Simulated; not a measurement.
Consider a (0001) superlattice of 17 layers of GaP and 1 of GaAs (both in the wurtzite type), in-plane lattice that of GaAs; the cell holds Ga18P17As1 (GaP and GaAs held in this type, which need not be the stable form).

The numbers are results of PBE (plane waves to 420 eV, PAW), not measurements. Scalar-relativistic, without spin–orbit coupling; PBE gaps are too small against experiment. Its k-point mesh 9×9×1, Fermi–Dirac width 0.01 eV.

Q: Predict its period and gap.

A: 
- period = 56.98 Å
- in-plane lattice vector = 4.050 Å
- strain of bulk GaP held on this lattice, in plane and along the normal = +4.33 %, then -1.32 %
- PBE gap of the superlattice over the mesh and listed points off it = 0.43 eV
